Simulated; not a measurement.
Response to strain in KI

The parent structure is KI in the rock salt structure (space group Fm-3m, No. 225; a = 7.0056 Å). Axes: x, y, z lie along the cube axes.

Strains are applied to the cell and any free atomic positions relax.

Computed with PBEsol, spin-orbit coupling left out.

Notes on the quantities. energy relative to the base: free energy F.

```csv
change,energy relative to the base,band gap,volume per atom
base,0 meV/atom,3.87 eV,42.98 Å³
tensor shear ε_xy = +0.57 %,+0.1 meV/atom,3.86 eV,42.98 Å³
tensor shear ε_xy = +0.86 %,+0.1 meV/atom,3.85 eV,42.97 Å³
tensor shear ε_xy = +1.14 %,+0.2 meV/atom,[?],42.97 Å³
tensor shear ε_xy = +1.43 %,+0.4 meV/atom,3.83 eV,42.97 Å³
tensor shear ε_xy = +0.29 %,0.0 meV/atom,3.87 eV,42.98 Å³
tensor shear ε_xy = +1.71 %,+0.5 meV/atom,[?],42.97 Å³
tensor shear ε_xy = +2.00 %,+0.7 meV/atom,3.81 eV,42.96 Å³
```

Question: Complete the table.

Answer: 
- tensor shear ε_xy = +1.14 %, band gap: 3.84 eV
- tensor shear ε_xy = +1.71 %, band gap: 3.82 eV

Spin-orbit coupling, missing from the scalar runs, can matter with I. Semilocal Kohn–Sham gaps tend to fall short of experiment. No phonon test of stability was made.
